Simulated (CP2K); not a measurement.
Predicting one run from its neighbours: the energy of slabs against their depth, the (110) slab of CdS (cut from a parent of space group no. 216; 12 atoms in the cell)

```yaml
crystal:
  lattice:
    - [5.79090, 0.00000, 0.00000]
    - [0.00000, 4.09478, 0.00000]
    - [0.00000, 0.00000, 24.23689]
  atoms:
    - { symbol: Cd, position: [0.00000, 0.25000, 0.37329] }
    - { symbol: Cd, position: [0.50000, 0.75000, 0.28882] }
    - { symbol: Cd, position: [0.00000, 0.25000, 0.54224] }
    - { symbol: Cd, position: [0.50000, 0.75000, 0.45776] }
    - { symbol: Cd, position: [0.00000, 0.25000, 0.71118] }
    - { symbol: Cd, position: [0.50000, 0.75000, 0.62671] }
    - { symbol: S, position: [0.25000, 0.25000, 0.28882] }
    - { symbol: S, position: [0.75000, 0.75000, 0.37329] }
    - { symbol: S, position: [0.25000, 0.25000, 0.45776] }
    - { symbol: S, position: [0.75000, 0.75000, 0.54224] }
    - { symbol: S, position: [0.25000, 0.25000, 0.62671] }
    - { symbol: S, position: [0.75000, 0.75000, 0.71118] }
```
(The smallest cell of the table.)

Level of theory: PBE, GPW, DZVP-MOLOPT-SR-GTH basis, GTH-PBE potentials (GTH_POTENTIALS) (CP2K).

Base settings: CUTOFF = 500 Ry; REL_CUTOFF = 40 Ry; SMEAR/METHOD = FERMI_DIRAC; ELECTRONIC_TEMPERATURE = 232.09 K; KPOINTS/SCHEME = MONKHORST-PACK 2 3 1; GAMMA_CENTERED = T; XC_FUNCTIONAL = PBE; Cd/BASIS_SET = DZVP-MOLOPT-SR-GTH-q12; Cd/POTENTIAL = GTH-PBE-q12; S/BASIS_SET = DZVP-MOLOPT-SR-GTH-q6.

The starting cell has typed, rounded lattice constants, without a prior relaxation at this level. The slab is cut from that crystal, and its faces are unrelaxed. Its lattice was rescaled by up to half a per cent. Spin polarisation is off, though cut faces can carry moments; a gap of a slab can lie between surface states. Values carry the incompleteness of an atom-centred basis. Forces in the cell shown exceed 1 eV/Å.

Deep slabs follow E = 2Aγ + N·e, so a straight line through E against N gives the surface energy without a separate bulk run; a round N·e is taken off to keep the numbers short. The area A is 23.712 Å².

| atoms N | E − N·(-766.223 eV) (eV) |
|---|---|
| 12 | 0.9581 |
| 16 | 0.7177 |
| 20 | 0.4753 |
| 24 | ? |
| 28 | -0.0110 |

### Question
Fit the line to the 4 rows given and predict the withheld one.

### Answer
Means: x̄ = 19.000, ȳ = 0.53502. Σ(x − x̄)(y − ȳ) = -8.483 and Σ(x − x̄)² = 140.0, so b = -0.06060 and a = ȳ − b·x̄ = 1.6864; γ = a/2A = 0.570 J/m² (unrelaxed) and e = -766.2836 eV per atom. The largest residual of the fitted rows is 0.0011. At x = 24 the line gives 0.2320 eV. The run gave 0.2325 eV, a miss of 0.0005 eV. The table is a window of a longer ladder. The rows were chosen because the form fits them, the withheld one included, so this shows the method and is no test of the form.

Left out of this page: 1 run of the series outside the window shown, repeating another row's setting, or not comparable.
